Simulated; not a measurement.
## A computed series for BeS: response to strain

The parent structure is BeS in the zinc blende structure (space group F-43m, No. 216; a = 4.876 Å). Axes: x, y, z lie along the cube axes.

Strains are applied to the cell and any free atomic positions relax; under biaxial strain the out-of-plane vector relaxes too.

The values are results of PBE/PAW, no SOC, earlier PAW set, not measurements.

Candidates:
(a) strain tensor (xx, yy, zz, yz, xz, xy) = (+1.42, +0.10, +0.70, +0.03, +0.73, +0.60) %
(b) biaxial strain +1.23 %, plane normal [110], relaxed out of plane
(c) tensor shear ε_yz = −1.84 %
(d) isotropic strain −5.34 %

Base values:

* **Smallest direct gap**: 5.61 eV

Question: Order them by smallest direct gap, lowest first.

Answer: (c) tensor shear ε_yz = −1.84 % (5.24 eV), (a) strain tensor (xx, yy, zz, yz, xz, xy) = (+1.42, +0.10, +0.70, +0.03, +0.73, +0.60) % (5.36 eV), (b) biaxial strain +1.23 %, plane normal [110], relaxed out of plane (5.40 eV), (d) isotropic strain −5.34 % (5.54 eV)

A biaxial case was relaxed in a doubled cell and then solved in the primitive one. No phonon test of stability was made.
